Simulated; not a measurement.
**Pressure series in MgS**

Base system: MgS in the rock salt structure (space group Fm-3m, No. 225; a = 5.230 Å).

Cell and atoms are relaxed at each pressure.

Calculations: plane-wave PAW DFT at the PBE level (unnamed code 420 eV), scalar-relativistic without spin-orbit coupling.

Candidates:
(a) pressure 15 GPa
(b) pressure −1 GPa
(c) pressure 50 GPa
(d) pressure 3 GPa

For the base:

Band gap: 2.76 eV

Problem. Order them by band gap, lowest first.

Solution. (b) pressure −1 GPa (2.73 eV), (d) pressure 3 GPa (2.84 eV), (c) pressure 50 GPa (3.03 eV), (a) pressure 15 GPa (3.06 eV)

Load acts through the strain it causes; cell and atoms are relaxed under it. Whether these cells are dynamically stable was not tested. Competing high-pressure phases were not computed.
